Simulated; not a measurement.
Base system: KF in the rock salt structure (space group Fm-3m, No. 225; a = 5.4207 Å). Axes: x, y, z lie along the cube axes.

Calculations: PBE, PAW, 420 eV (scalar-relativistic without spin-orbit coupling).

Base values:

- Pressure: 0.00 GPa
- Shortest interatomic distance: 2.710 Å

The change: uniaxial strain ε_zz = −0.50 %, all other strain components held at zero, atoms relaxed at fixed cell.

Problem. What does the calculation give for the pressure, shortest interatomic distance and energy relative to the base after the change?

Solution. The pressure (mean of the normal stresses, compression positive) goes from zero to 0.15 GPa; the shortest interatomic distance decreases by 0.0136 Å, from 2.710 Å to 2.697 Å; the energy stays essentially unchanged.

Stability against distortions was not tested.
